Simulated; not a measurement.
Band offset of ZnS/CdS (10-10) on ZnS by the potential line-up, from a (10-10) superlattice of 4 layers of ZnS and 4 of CdS (both in the wurtzite type), in-plane lattice that of ZnS; the cell holds Zn8S16Cd8 (ZnS held in this type, which need not be the stable form). Offsets are the edge of CdS less that of ZnS.

Values marked by level come from PBE (plane waves to 420 eV, PAW); HSE06 (plane waves to 420 eV, PAW). Geometries and values that name no level are of the first. Scalar-relativistic, without spin–orbit coupling; PBE gaps are too small against experiment. Its k-point mesh 6×4×1, Fermi–Dirac width 0.01 eV. HSE06 ran on meshes of its own (5×3×3); its edges and gaps are taken over the mesh and over extra points off it, mostly where PBE has its edges.

| quantity (eV) | ZnS | CdS |
|---|---|---|
| valence edge over the bulk's mean potential (HSE06) | 1.475 | 1.160 |
| conduction edge over the same (HSE06) | 4.767 | 3.052 |

In the superlattice the mean electrostatic potential energy in CdS lies +0.740 eV against that in ZnS (PBE).

**Question.** Work out the offsets and the type of alignment.

**Answer.** Valence: 1.160 − (1.475) + (+0.740) = +0.42 eV. Conduction: 3.052 − (4.767) + (+0.740) = -0.98 eV. The junction is type I (straddling).
